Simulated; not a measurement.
Consider Zr in the hcp (Mg type) structure (space group P6_3/mmc, No. 194; a = 3.231 Å, c = 5.179 Å; relaxed with 0.1 eV smearing). Axes: x lies along a and z along c of the hexagonal cell.

Calculations: PBE (PAW; 420 eV plane waves; no SOC), earlier PAW set.

For the base:

| Property | Value |
|---|---|
| Shortest interatomic distance | 3.191 Å |

The change: uniaxial strain ε_xx = −0.25 %, all other strain components held at zero; the atoms relax in the strained cell.

### Question
Estimate the effect on the stress.

### Answer
The stress (xx, yy, zz, yz, xz, xy; compression positive) amounts to (0.4, 0.1, 0.2, 0.0, 0.0, 0.0) GPa.

### Question
How does this affect the shortest interatomic distance?

### Answer
The shortest interatomic distance falls by 0.002 Å (3.191 Å → 3.189 Å).

Whether these cells are dynamically stable was not tested. All final runs are without spin polarisation.
